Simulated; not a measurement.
**Response to strain in K2S**

Take K$_{2}$S in the anti-fluorite structure (space group Fm-3m, No. 225; a = 7.462 Å) as the base. Axes: x, y, z lie along the cube axes.

Strains are applied to the cell and any free atomic positions relax; under biaxial strain the out-of-plane vector relaxes too.

Method: PBE, PAW, 420 eV (no SOC).

Notes on the quantities. energy relative to the base: free energy F.

```tsv
case	energy relative to the base	gap character	ratio −ε⊥/ε∥
base	0 meV/atom	–	–
biaxial strain −3.00 %, plane normal [001], relaxed out of plane	+7.8 meV/atom	indirect, M → Γ	0.65
biaxial strain −2.50 %, plane normal [001], relaxed out of plane	+5.4 meV/atom	indirect, M → Γ	0.64
biaxial strain −2.00 %, plane normal [001], relaxed out of plane	+3.4 meV/atom	indirect, M → Γ	0.64
biaxial strain −1.50 %, plane normal [001], relaxed out of plane	+1.9 meV/atom	indirect, M → Γ	0.64
biaxial strain −1.00 %, plane normal [001], relaxed out of plane	+0.9 meV/atom	indirect, M → Γ	0.64
biaxial strain −0.50 %, plane normal [001], relaxed out of plane	+0.2 meV/atom	indirect, M → Γ	–
biaxial strain +1.00 %, plane normal [001], relaxed out of plane	+0.8 meV/atom	indirect, X → Γ	0.57
biaxial strain +2.00 %, plane normal [001], relaxed out of plane	+3.2 meV/atom	indirect, X → Γ	0.57
biaxial strain +2.50 %, plane normal [001], relaxed out of plane	+5.0 meV/atom	indirect, X → Γ	0.56
```

Whether these cells are dynamically stable was not tested. Labels are those of the standard path for the cell's own space group.
